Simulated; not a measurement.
## The (111)A surface of zinc-blende InP, In-terminated, 2x2 with 3 H on 4 top atoms (bottom of the slab: 3 H on 4 bottom sites)

All values below come from r2SCAN, at the PBE geometry (plane waves to 500 eV, PAW).

Model: 38-atom slab, 14.4 Å thick at the start with caps and adatoms, 3x3x1 mesh, Fermi-Dirac 0.025 eV, dipole correction, single point; on the structure that PBE left under its start's symmetry; no spin, no spin-orbit, no U.

```yaml
gap_of_the_slab_on_its_k_mesh: 1.39 eV
highest_filled_level_below_the_top_vacuum_level: 5.79 eV
cost: around 4 core-minutes (rough)
```
